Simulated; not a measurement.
Start from MgSe in the rock salt structure (space group Fm-3m, No. 225; a = 5.450 Å). Axes: x, y, z lie along the cube axes.

Now apply this change: uniaxial strain ε_yy = −5.68 %, all other strain components held at zero; the atoms relax in the strained cell.

Levels (PAW): PBEsol (420 eV, scalar-relativistic without spin-orbit coupling); r2SCAN (500 eV, without spin-orbit coupling); HSE06 (420 eV, no spin-orbit coupling).

At the geometry relaxed with PBEsol, these levels gave the following band gaps, in shuffled order: (a) 2.33 eV, (b) 1.61 eV, (c) 2.51 eV.

**Question.** Match each gap to its level.

**Answer.** (a) r2SCAN; (b) PBEsol; (c) HSE06.

Single points use the geometry relaxed with PBEsol. HSE06 gaps are upper bounds (no full band path). Whether these cells are dynamically stable was not tested.
